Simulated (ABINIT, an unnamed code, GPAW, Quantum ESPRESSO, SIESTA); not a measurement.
# SnTe (Fm-3m, 2 atoms in the cell) computed with different codes at matched settings

Self-consistent single point.

```yaml
crystal:
  lattice:
    - [0.00000, 3.12401, 3.12401]
    - [3.12401, 0.00000, 3.12401]
    - [3.12401, 3.12401, 0.00000]
  atoms:
    - { symbol: Sn, position: [0.00000, 0.00000, 0.00000] }
    - { symbol: Te, position: [0.50000, 0.50000, 0.50000] }
```

Shared settings, as the unnamed code writes them: kpoints.mp_grid.grid = 7 7 7; scf.occupations.method = gaussian; scf.occupations.width = 0.01 Ry. Potentials and cutoffs stand in the table.

```json
[
 {"code": "GPAW", "model": "PBE, GPAW PAW datasets PBE (gpaw-data 1.0.1)", "pressure (GPa)": "3.27", "cutoff": "600 eV"},
 {"code": "unnamed code", "model": "PBE, PAW files", "pressure (GPa)": "3.56", "cutoff": "30.9 Ry"},
 {"code": "SIESTA", "model": "GGA PBE, numerical atomic orbitals DZP, PseudoDojo PBE standard norm-conserving potentials (rewritten from UPF to PSML)", "pressure (GPa)": "4.64", "cutoff": "grid 400 Ry"},
 {"code": "Quantum ESPRESSO", "model": "PBE, SSSP 1.1.2 efficiency (PBE) pseudopotentials", "pressure (GPa)": "3.46", "cutoff": "40 Ry"},
 {"code": "ABINIT", "model": "PBE, norm-conserving pseudopotentials (PseudoDojo nc-sr-05 PBE standard)", "pressure (GPa)": "3.49", "cutoff": "41 Ha"}
]
```

On the unnamed code's run: spin-orbit coupling is off.

The spread over the programs that give each value: pressure within 1.37 GPa.

SIESTA uses small atom-centred bases, whose incompleteness enters pressures, forces and empty levels differently from a plane-wave cutoff. The unnamed code's pressure is given at a fixed set of plane waves, as the other plane-wave codes print theirs. In the pressure, SIESTA (by 1.16) lies more than 1 GPa from the median of the plane-wave programs.

This mesh misses zone-boundary points where a band edge of such crystals can lie, so no gaps are given.

On the base mesh (6 6 6) the same programs gave: the unnamed code pressure 3.66 GPa; Quantum ESPRESSO pressure 3.54 GPa; ABINIT pressure 3.59 GPa; GPAW pressure 3.37 GPa; SIESTA pressure 4.69 GPa.

The starting cell comes from a database of computed structures (which also holds hypothetical and non-ambient phases and stackings), without a prior relaxation at this level. Its lattice was rescaled by a random factor within 2.5 % of one.

Left out of this page: CP2K (on another mesh); Elk and FLEUR (not drawn, or without a comparable value).

Keys are those of the unnamed code.
